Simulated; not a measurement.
Results of r²SCAN (plane waves, PAW) for BaAl4 (I4/mmm, No. 139).

Numerical settings: plane-wave cutoff 560 eV, 18×18×18 k mesh, Fermi–Dirac smearing 0.05 eV, scalar-relativistic PAW data made under PBE.

Response to compression and expansion:

Shape and atoms are relaxed at each volume.

| V (Å³/atom) | P (GPa) | c (Å) | a (Å) |
|---|---|---|---|
| 22.680 | 2.42 | 11.205 | 4.499 |
| 23.152 | 1.15 | 11.266 | 4.533 |
| 23.625 | 0.01 | 11.329 | 4.567 |
| 24.097 | -1.03 | 11.390 | 4.600 |
| 24.570 | -1.96 | 11.452 | 4.632 |
